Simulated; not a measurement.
Cost and result by functional for the adsorption energy of F on the 1x1 (100) surface of rock-salt TiC (cut with top plane C + Ti), one in a 2x2 cell, started at the site 'bridge C-Ti (span 2.2 Å)', in the program (plane waves, PAW). Single points on the PBE structure, on one kind of machine; costs are rough ratios of the slab run's core time (references not counted) to the cheapest single point. r2SCAN's cost holds its higher cutoff (500 against 420 eV). Differences are taken against r2SCAN for comparison alone: no measured value is at hand, so the table doesn't rank accuracy.

Host crystal: rock-salt TiC, a metal or without a clear band gap (PBE).

Set-up: 33 atoms, 6.6 Å thick at the start under the adsorbate (thin: gaps and levels are the slab's own); mesh 5x5x1; 0.1 eV smearing; dipole correction on; 16 atoms held, the rest relaxed; symmetry of the start imposed; no spin, no spin-orbit, no U, no dispersion correction. At the end it is bonded to Ti. In PBE it is, or lies within 0.03 eV of, the lowest of the starts that converged. These notes are the PBE run's. Adsorption energies are against ½ F2(g). A negative adsorption energy means that the adsorbate is more stable on the surface than in its reference.

| functional | relative cost | adsorption energy (eV) | less r2SCAN (eV) |
|---|---|---|---|
| RPBE | 1 | -2.74 | 0.34 |
| r2SCAN | 2 | -3.08 | 0.00 |
| PBE (the relaxed run's value) | – | -2.83 | 0.25 |

The values span 0.34 eV, while the single points' costs differ by a factor of roughly 2. Differences are of unrounded values.

The program is a first-principles code.
